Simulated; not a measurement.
**A hop of interstitial K in KBr (Fm-3m), charge state +1**

System: interstitial K in KBr (Fm-3m) (charge state +1). These are PBE, PAW (plane waves to 420 eV) values and carry that method's errors.

Settings: 64 host sites, the relaxed PBE lattice, the Γ point alone, smearing 0.01 eV, spin-restricted, no image-charge correction. No zero-point or tunnelling terms. The charge state is imposed; whether it is stable for some Fermi level was not computed. Sites that were not tried may lie lower.

Barriers: single points on a 2×2×2 k-point mesh shifted by half a step at the bands' geometries.

```csv
Route,Start site over the lowest site run (eV),Hop (Å),Forward barrier (eV),Backward barrier (eV),Neighbours at the start,Neighbours at the saddle,Saddle order,"Forward, on the band's own sampling (eV)"
"a direct hop of the interstitial K from one void to the next, while its neighbours relax",0.00,3.35,0.45,0.45,4 Br at 2.99; 4 K at 3.39 Å,"Br at 2.89, Br at 2.90; 2 K at 3.18 Å","not checked, on a symmetry element",0.44
```

Paths come from climbing-image nudged elastic band runs.  A band can be held on a symmetry element, so unchecked saddle points there may be too high. 1 more band(s) gave no usable saddle point.

The whole set of runs took about 0.8 core-hours (a rough figure).
